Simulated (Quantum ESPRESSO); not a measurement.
Quantum ESPRESSO run on BaPbO₃ (C2/m, 10 atoms in the cell): self-consistent single point.

Level of theory: PBEsol, GBRV 1.5 ultrasoft (PBESOL) pseudopotentials (plane waves; Quantum ESPRESSO).

```
BaPbO3
1.0
    4.26255    -4.24401     0.00000
    4.26255     4.24401     0.00000
   -4.20083     0.00000     4.27875
Ba Pb O
2 2 6
Direct
  0.74351   0.74351   0.99458
  0.25649   0.25649   0.00542
  0.50000   0.00000   0.50000
  0.00000   0.50000   0.50000
  0.18043   0.18043   0.43897
  0.81957   0.81957   0.56103
  0.71243   0.28757   0.00000
  0.28757   0.71243   0.00000
  0.70687   0.29313   0.50000
  0.29313   0.70687   0.50000
```

Reference input (self-consistent single point, DFT, PBEsol, plane waves, GBRV 1.5 ultrasoft (PBESOL) pseudopotentials): ecutwfc = 40 Ry; ecutrho = 200 Ry; occupations = smearing; smearing = gauss; degauss = 0.0073499 Ry; potentials = {Ba: ba_pbesol_v1.uspp.F.UPF, Pb: pb_pbesol_v1.uspp.F.UPF, O: o_pbesol_v1.2.uspp.F.UPF}; K_POINTS = automatic 3 3 4 0 0 0; conv_thr = 1e-10 Ry; mixing_beta = 0.5. This run's input differs from it in these lines:

```diff
@@ -12,4 +12,4 @@
     ntyp = 3
-    ecutwfc = 40
-    ecutrho = 200
+    ecutwfc = 60
+    ecutrho = 300
     occupations = 'smearing'
```

Output, abridged:

```
     Self-consistent Calculation

     iteration #  1     ecut=    60.00 Ry     beta= 0.50

     negative rho (up, down):  2.144E-01 0.000E+00

     total energy              =    -661.03276642 Ry
     estimated scf accuracy    <       2.37461687 Ry

     iteration #  2     ecut=    60.00 Ry     beta= 0.50

     negative rho (up, down):  2.125E-01 0.000E+00

     total energy              =    -661.78305666 Ry
     estimated scf accuracy    <       0.87483816 Ry

     iteration #  3     ecut=    60.00 Ry     beta= 0.50

     negative rho (up, down):  2.084E-01 0.000E+00

     total energy              =    -661.90967474 Ry
     estimated scf accuracy    <       0.02124803 Ry

   [... 9 blocks of this kind left out ...]

     iteration # 13     ecut=    60.00 Ry     beta= 0.50

     negative rho (up, down):  2.076E-01 0.000E+00

     total energy              =    -661.91513726 Ry
     estimated scf accuracy    <          6.6E-10 Ry

     iteration # 14     ecut=    60.00 Ry     beta= 0.50

     negative rho (up, down):  2.076E-01 0.000E+00
     End of self-consistent calculation

     the Fermi energy is     9.4277 ev

!    total energy              =    -661.91513726 Ry
     estimated scf accuracy    <          9.8E-12 Ry
     smearing contrib. (-TS)   =      -0.00006215 Ry
     internal energy E=F+TS    =    -661.91507511 Ry

     convergence has been achieved in  14 iterations

     negative rho (up, down):  2.076E-01 0.000E+00

     Forces acting on atoms (cartesian axes, Ry/au):

     atom    1 type  1   force =     0.00085043    0.00000000    0.00089250
     atom    2 type  1   force =    -0.00085043    0.00000000   -0.00089250
     atom    3 type  2   force =     0.00000000    0.00000000    0.00000000
     atom    4 type  2   force =     0.00000000    0.00000000    0.00000000
     atom    5 type  3   force =     0.00024529    0.00000000   -0.00073358
   [... lines left out ...]
     Total force =     0.002528     Total SCF correction =     0.000001
   [... lines left out ...]

     negative rho (up, down):  2.076E-01 0.000E+00
          total   stress  (Ry/bohr**3)                   (kbar)     P=       16.02
   0.00011147   0.00000000   0.00000254           16.40        0.00        0.37
   0.00000000   0.00009864   0.00000000            0.00       14.51        0.00
   0.00000254   0.00000000   0.00011667            0.37        0.00       17.16

   JOB DONE.
```

The run converged in 14 iterations. Against the reference run the free energy goes down by 7.5 meV/atom, the pressure moves little (1.62 to 1.60 GPa), the largest force moves little (0.031 to 0.032 eV/Å) and the gap on the mesh hardly changes (0.274 to 0.275 eV). That gap is no band gap of the material: BaPbO₃ is a semimetal, and the coarse 3 × 3 × 4 mesh misses the k-points where its bands overlap.

The starting cell comes from a database of computed structures (which also holds hypothetical and non-ambient phases and stackings), without a prior relaxation at this level. Its lattice was rescaled by a random factor within 2.5 % of one. Spin-orbit coupling is off.

Cost on one core of a shared machine: roughly 7 min.
